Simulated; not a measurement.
System: interstitial H in beta Si3N4 with all lengths changed by -1 % (charge state +1). Computed with PBE, PAW (plane waves to 420 eV).

84-site cell at the strained lattice (strain from the relaxed PBE one, atoms relaxed), a 2×2×2 k-point mesh shifted by half a step along c, smearing 0.01 eV, spin-restricted, no finite-size correction. No zero-point or tunnelling terms. The charge state is imposed; whether it is stable for some Fermi level was not computed. Sites that were not tried may lie lower. The start lies 0.51 eV above the lowest site run (PBE).

The step: H moves alone to another site; the atom moves 1.56 Å along (-0.09, -0.03, -0.50) of the unit cell; the moving atom starts with neighbours N at 1.03; Si at 2.15, 2 Si at 2.16 Å and ends with N at 1.03; Si at 2.15, 2 Si at 2.16 Å. On the band's own sampling the forward barrier is 0.55 eV. Harmonic modes of the moving H atom alone, all others held, come from finite differences of 0.015 Å. The saddle point's order was not checked, and it lies on a symmetry element of the cell, where a band can be held.

**Question.** Which three frequencies does the atom have at the start and at the saddle point?

**Answer.** start 26.0, 34.1, 94.0 THz; saddle point 36.4i, 40.0 and 49.2 THz.

**Question.** What attempt frequency and zero-point change of the barrier follow from these modes alone, and what classical rate at 1000 K?

**Answer.** ν = (26.0 × 34.1 × 94.0) / (40.0 × 49.2) ≈ 42 THz. The zero-point energy changes the barrier by h/2 × (89.2 − 154.1) THz = -0.134 eV. The classical rate is ν exp(−0.55/0.0862) ≈ 7e10 s⁻¹. One atom's modes give a rough prefactor, not that of the whole cell.
